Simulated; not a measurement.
The reference is BAs in the zinc blende structure (space group F-43m, No. 216; a = 4.809 Å). Axes: x, y, z lie along the cube axes.

Calculations: PBE (plane waves to 420 eV, PAW, no spin-orbit coupling).

For the base:

The band gap is 1.21 eV. The volume per atom comes out as 13.90 Å³.

Now apply this change: biaxial strain +2.00 %, plane normal [001], relaxed out of plane (Cartesian); in-plane vectors clamped, the third vector and the atoms free.

### Question
What happens to the band gap?

### Answer
The band gap falls by 0.39 eV (1.21 eV → 0.82 eV).

### Question
Predict the new energy relative to the base.

### Answer
The energy goes up by 10 meV/atom.

### Question
Predict the new volume per atom.

### Answer
The volume per atom grows by 0.424 Å³, from 13.90 Å³ to 14.33 Å³.

### Question
How does this affect the in-plane stress?

### Answer
The mean in-plane stress (compression positive) comes out as -5.6 GPa.

Stability against distortions was not tested.

The program is an electronic-structure code.
